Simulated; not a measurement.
Unnamed-code run on graphite with one atom displaced (C, P3m1, 4 atoms in the cell): self-consistent single point.

Computed with PBEsol, default PAW files made with PBE (plane waves; the unnamed code).

```yaml
crystal:
  lattice:
    - [1.23369, -2.13681, 0.00000]
    - [1.23369, 2.13681, 0.00000]
    - [0.00000, 0.00000, 6.73013]
  atoms:
    - { symbol: C, position: [0.00000, 0.00000, 0.25743] }
    - { symbol: C, position: [0.00000, 0.00000, 0.75000] }
    - { symbol: C, position: [0.33333, 0.66667, 0.25000] }
    - { symbol: C, position: [0.66667, 0.33333, 0.75000] }
```

Reference input (self-consistent single point, DFT, PBEsol, plane waves, default PAW files made with PBE): basis.ecutwfc = 420 eV; kpoints.mp_grid.grid = 15 15 5; hamiltonian.xc = pbesol; hamiltonian.pseudopotentials = {kind: paw} (the program's default PAW files); scf.occupations.method = gaussian; scf.occupations.width = 0.1 eV. This run's input differs from it in these lines:

Unnamed-code input:
```diff
@@ -14,3 +14,3 @@
   mp_grid:
-    grid: [15, 15, 5]
+    grid: [9, 9, 3]
 hamiltonian:
@@ -22,3 +22,3 @@
     method: gaussian
-    width: 0.1
+    width: 0.05
 output:
```

Log, with long lists cut:

```
SCF iter   1: F=—  HF=-986.712276 eV  |F-HF|=—  |Δ(HF+E_count)|=         —  Δρ=3.48e-3  dr2=2.72e-3  ethr=1.77e-3  ⟨swp⟩=5.6  Hψ=2010  notcnv=0
all-band conjugate gradients solve this SCF's bands
preconditioner: auto → none
SCF iter   2: F=—  HF=-986.712574 eV  |F-HF|=—  |Δ(HF+E_count)|=   2.98e-4  Δρ=1.99e-3  dr2=1.06e-3  ethr=1.70e-5  ⟨swp⟩=1.8  Hψ=745  notcnv=0
SCF iter   3: F=—  HF=-986.712660 eV  |F-HF|=—  |Δ(HF+E_count)|=   8.66e-5  Δρ=2.15e-4  dr2=1.75e-5  ethr=6.59e-6  ⟨swp⟩=2.7  Hψ=639  notcnv=0
SCF iter   4: F=—  HF=-986.712669 eV  |F-HF|=—  |Δ(HF+E_count)|=   8.98e-6  Δρ=1.29e-4  dr2=2.63e-5  ethr=1.09e-7  ⟨swp⟩=2.5  Hψ=694  notcnv=0
SCF iter   5: F=—  HF=-986.712663 eV  |F-HF|=—  |Δ(HF+E_count)|=   6.51e-6  Δρ=3.05e-5  dr2=7.72e-7  ethr=1.09e-7  ⟨swp⟩=2.1  Hψ=510  notcnv=0
SCF iter   6: F=-986.712663 eV  HF=-986.712663 eV  |F-HF|=2.98e-10  |Δ(HF+E_count)|=   1.89e-7  Δρ=7.73e-6  dr2=1.03e-8  ethr=6.25e-10  ⟨swp⟩=3.7  Hψ=1575  notcnv=0
SCF 1 converged in 6 iterations: F = -986.712663 eV  dr2 = 1.03e-8
Free energy (F): -986.712663 eV
Internal energy: -986.711353 eV  (E = F + TS)
E sigma→0 (E₀):  -986.712008 eV
Entropy (-TS):   -0.001310 eV (-0.327 meV/atom)
Fermi energy:    6.830886 eV
--- Forces (eV/Å), atoms counted from 1 ---
  atom   1  C     -0.00000000     0.00000000    -0.83321967
  atom   2  C     -0.00000000    -0.00000000    -0.00646215
  atom   3  C      0.00000000    -0.00000000     0.82793193
  atom   4  C      0.00000000     0.00000000     0.01169784
--- Stress (GPa, compression-positive) ---
       -4.252956       0.000000       0.000000
        0.000000      -4.252956       0.000000
        0.000000       0.000000       0.844351
  P = ⅓ Tr σ = -2.5539 GPa (-25.539 kbar)
  The stress holds the Pulay correction. Without it, at fixed plane waves, as pw.x and ABINIT print it: P = -3.1005 GPa
```

The run converged in 6 iterations. Against the reference run the free energy rises by 3.9 meV/atom, the pressure moves little (-2.58 to -2.55 GPa) and the largest force hardly changes (0.839 to 0.833 eV/Å).

The starting cell has typed, rounded lattice constants, without a prior relaxation at this level. Its lattice was rescaled by up to half a per cent. One atom was moved a little off its site on purpose. No dispersion correction was used, so the attraction between the layers is poorly described, and with it the stress along c. The unnamed code's pressure includes its estimate of the finite-basis (Pulay) stress. Without the estimate this run gives -3.10 GPa.
